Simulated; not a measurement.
A structure of (Al,Ga)2O3 alloy cell Al5Ga3O12 (corundum start) off equilibrium:

```yaml
crystal:
  lattice:
    - [7.35167, 4.24449, 0.00000]
    - [-2.45048, 4.24435, -0.00002]
    - [0.00003, -0.00005, 13.29544]
  atoms:
    - { symbol: Al, position: [0.99989, 0.00005, 0.85411] }
    - { symbol: Al, position: [0.50015, 0.49991, 0.85414] }
    - { symbol: Ga, position: [0.33345, 0.00030, 0.18528] }
    - { symbol: Al, position: [0.16855, 0.50045, 0.51736] }
    - { symbol: Ga, position: [0.83326, 0.49970, 0.18578] }
    - { symbol: Al, position: [0.66477, 0.99936, 0.51797] }
    - { symbol: Al, position: [0.00241, 0.00103, 0.35213] }
    - { symbol: Al, position: [0.49762, 0.49884, 0.35347] }
    - { symbol: Al, position: [0.33343, 0.99971, 0.68660] }
    - { symbol: Al, position: [0.16671, 0.50001, 0.01631] }
    - { symbol: Al, position: [0.83321, 0.50031, 0.68599] }
    - { symbol: Al, position: [0.66663, 0.00003, 0.01635] }
    - { symbol: Al, position: [0.00001, 0.99951, 0.14332] }
    - { symbol: Al, position: [0.50001, 0.50052, 0.14362] }
    - { symbol: Al, position: [0.33326, 0.00052, 0.48176] }
    - { symbol: Ga, position: [0.16635, 0.49978, 0.81137] }
    - { symbol: Ga, position: [0.83349, 0.49949, 0.47787] }
    - { symbol: Ga, position: [0.66700, 0.00021, 0.81114] }
    - { symbol: Ga, position: [0.00082, 0.99984, 0.64360] }
    - { symbol: Ga, position: [0.49910, 0.50005, 0.64358] }
    - { symbol: Al, position: [0.33333, 0.99998, 0.98055] }
    - { symbol: Ga, position: [0.16761, 0.50068, 0.31093] }
    - { symbol: Al, position: [0.83337, 0.50004, 0.98079] }
    - { symbol: Ga, position: [0.66576, 0.99930, 0.31051] }
    - { symbol: O, position: [0.01893, 0.66274, 0.41786] }
    - { symbol: O, position: [0.51135, 0.15979, 0.41988] }
    - { symbol: O, position: [0.35211, 0.66314, 0.75194] }
    - { symbol: O, position: [0.17803, 0.15624, 0.08112] }
    - { symbol: O, position: [0.85285, 0.16503, 0.75266] }
    - { symbol: O, position: [0.67814, 0.65608, 0.08136] }
    - { symbol: O, position: [0.82258, 0.13918, 0.41834] }
    - { symbol: O, position: [0.32331, 0.65424, 0.41934] }
    - { symbol: O, position: [0.15619, 0.13877, 0.75247] }
    - { symbol: O, position: [0.98901, 0.65449, 0.08113] }
    - { symbol: O, position: [0.65531, 0.63945, 0.75224] }
    - { symbol: O, position: [0.48903, 0.15516, 0.08132] }
    - { symbol: O, position: [0.99116, 0.36279, 0.58533] }
    - { symbol: O, position: [0.48612, 0.86179, 0.58317] }
    - { symbol: O, position: [0.32237, 0.34679, 0.91933] }
    - { symbol: O, position: [0.14684, 0.85493, 0.24919] }
    - { symbol: O, position: [0.82235, 0.84666, 0.91946] }
    - { symbol: O, position: [0.64647, 0.35464, 0.25037] }
    - { symbol: O, position: [0.82340, 0.80421, 0.58558] }
    - { symbol: O, position: [0.32566, 0.29914, 0.58303] }
    - { symbol: O, position: [0.16546, 0.81011, 0.91931] }
    - { symbol: O, position: [0.99968, 0.29309, 0.25027] }
    - { symbol: O, position: [0.66550, 0.31020, 0.91951] }
    - { symbol: O, position: [0.49890, 0.79216, 0.24929] }
    - { symbol: O, position: [0.18809, 0.83861, 0.58293] }
    - { symbol: O, position: [0.68551, 0.33331, 0.58564] }
    - { symbol: O, position: [0.51219, 0.84311, 0.91943] }
    - { symbol: O, position: [0.35385, 0.35292, 0.24980] }
    - { symbol: O, position: [0.01224, 0.34313, 0.91942] }
    - { symbol: O, position: [0.85437, 0.85235, 0.24976] }
    - { symbol: O, position: [0.16549, 0.19018, 0.41930] }
    - { symbol: O, position: [0.65819, 0.69437, 0.41846] }
    - { symbol: O, position: [0.49147, 0.19623, 0.75250] }
    - { symbol: O, position: [0.33288, 0.68909, 0.08105] }
    - { symbol: O, position: [0.99183, 0.69722, 0.75224] }
    - { symbol: O, position: [0.83291, 0.18904, 0.08143] }
```

The numbers are results of PBE (plane waves to 420 eV, PAW), not measurements. Spin–orbit coupling is left out. Its k-point mesh 3×4×2, Fermi–Dirac width 0.01 eV.

What forces act on the atoms (eV/Å, in the order given), and what is the pressure?


```json
[
 {"atom": "Al1", "Fx": "-0.003", "Fy": "0.000", "Fz": "-0.073"},
 {"atom": "Al2", "Fx": "0.001", "Fy": "0.002", "Fz": "-0.062"},
 {"atom": "Ga3", "Fx": "0.001", "Fy": "-0.015", "Fz": "0.243"},
 {"atom": "Al4", "Fx": "-0.007", "Fy": "-0.006", "Fz": "-0.031"},
 {"atom": "Ga5", "Fx": "-0.007", "Fy": "0.014", "Fz": "0.231"},
 {"atom": "Al6", "Fx": "0.003", "Fy": "0.029", "Fz": "-0.039"},
 {"atom": "Al7", "Fx": "-0.031", "Fy": "-0.011", "Fz": "-0.099"},
 {"atom": "Al8", "Fx": "0.020", "Fy": "0.019", "Fz": "-0.134"},
 {"atom": "Al9", "Fx": "-0.005", "Fy": "0.006", "Fz": "-0.032"},
 {"atom": "Al10", "Fx": "0.002", "Fy": "0.005", "Fz": "-0.021"},
 {"atom": "Al11", "Fx": "0.001", "Fy": "-0.013", "Fz": "-0.009"},
 {"atom": "Al12", "Fx": "-0.001", "Fy": "-0.005", "Fz": "-0.020"},
 {"atom": "Al13", "Fx": "0.003", "Fy": "-0.012", "Fz": "0.117"},
 {"atom": "Al14", "Fx": "-0.003", "Fy": "0.011", "Fz": "0.111"},
 {"atom": "Al15", "Fx": "-0.008", "Fy": "-0.010", "Fz": "0.044"},
 {"atom": "Ga16", "Fx": "-0.004", "Fy": "-0.003", "Fz": "-0.182"},
 {"atom": "Ga17", "Fx": "-0.001", "Fy": "0.004", "Fz": "-0.115"},
 {"atom": "Ga18", "Fx": "0.002", "Fy": "-0.002", "Fz": "-0.183"},
 {"atom": "Ga19", "Fx": "-0.020", "Fy": "0.000", "Fz": "-0.058"},
 {"atom": "Ga20", "Fx": "0.025", "Fy": "0.007", "Fz": "-0.060"},
 {"atom": "Al21", "Fx": "-0.002", "Fy": "-0.005", "Fz": "0.051"},
 {"atom": "Ga22", "Fx": "-0.028", "Fy": "0.001", "Fz": "-0.223"},
 {"atom": "Al23", "Fx": "0.000", "Fy": "0.004", "Fz": "0.050"},
 {"atom": "Ga24", "Fx": "0.031", "Fy": "0.000", "Fz": "-0.203"},
 {"atom": "O25", "Fx": "-0.042", "Fy": "-0.011", "Fz": "0.085"},
 {"atom": "O26", "Fx": "-0.088", "Fy": "-0.004", "Fz": "0.033"},
 {"atom": "O27", "Fx": "-0.042", "Fy": "0.017", "Fz": "0.029"},
 {"atom": "O28", "Fx": "-0.063", "Fy": "-0.045", "Fz": "-0.072"},
 {"atom": "O29", "Fx": "-0.023", "Fy": "-0.011", "Fz": "0.046"},
 {"atom": "O30", "Fx": "-0.055", "Fy": "-0.046", "Fz": "-0.084"},
 {"atom": "O31", "Fx": "0.044", "Fy": "0.045", "Fz": "0.057"},
 {"atom": "O32", "Fx": "0.039", "Fy": "0.079", "Fz": "0.058"},
 {"atom": "O33", "Fx": "0.027", "Fy": "0.039", "Fz": "0.016"},
 {"atom": "O34", "Fx": "-0.009", "Fy": "0.070", "Fz": "-0.075"},
 {"atom": "O35", "Fx": "0.008", "Fy": "0.027", "Fz": "0.052"},
 {"atom": "O36", "Fx": "-0.010", "Fy": "0.081", "Fz": "-0.078"},
 {"atom": "O37", "Fx": "0.033", "Fy": "-0.012", "Fz": "0.048"},
 {"atom": "O38", "Fx": "0.018", "Fy": "-0.033", "Fz": "0.045"},
 {"atom": "O39", "Fx": "0.065", "Fy": "0.006", "Fz": "0.056"},
 {"atom": "O40", "Fx": "0.097", "Fy": "0.015", "Fz": "-0.009"},
 {"atom": "O41", "Fx": "0.060", "Fy": "0.008", "Fz": "0.054"},
 {"atom": "O42", "Fx": "0.076", "Fy": "-0.009", "Fz": "0.021"},
 {"atom": "O43", "Fx": "0.004", "Fy": "0.049", "Fz": "0.056"},
 {"atom": "O44", "Fx": "-0.006", "Fy": "0.026", "Fz": "0.023"},
 {"atom": "O45", "Fx": "-0.039", "Fy": "0.055", "Fz": "0.054"},
 {"atom": "O46", "Fx": "-0.033", "Fy": "0.064", "Fz": "0.013"},
 {"atom": "O47", "Fx": "-0.036", "Fy": "0.050", "Fz": "0.054"},
 {"atom": "O48", "Fx": "-0.051", "Fy": "0.081", "Fz": "0.005"},
 {"atom": "O49", "Fx": "-0.032", "Fy": "-0.016", "Fz": "0.034"},
 {"atom": "O50", "Fx": "-0.028", "Fy": "-0.021", "Fz": "0.045"},
 {"atom": "O51", "Fx": "-0.028", "Fy": "-0.062", "Fz": "0.045"},
 {"atom": "O52", "Fx": "-0.034", "Fy": "-0.054", "Fz": "0.015"},
 {"atom": "O53", "Fx": "-0.025", "Fy": "-0.061", "Fz": "0.057"},
 {"atom": "O54", "Fx": "-0.055", "Fy": "-0.098", "Fz": "-0.004"},
 {"atom": "O55", "Fx": "0.054", "Fy": "-0.064", "Fz": "0.056"},
 {"atom": "O56", "Fx": "0.021", "Fy": "-0.062", "Fz": "0.051"},
 {"atom": "O57", "Fx": "0.016", "Fy": "-0.039", "Fz": "0.025"},
 {"atom": "O58", "Fx": "0.072", "Fy": "-0.032", "Fz": "-0.079"},
 {"atom": "O59", "Fx": "0.022", "Fy": "-0.026", "Fz": "0.039"},
 {"atom": "O60", "Fx": "0.068", "Fy": "-0.026", "Fz": "-0.076"}
]
```

Pressure: 0.52 GPa.
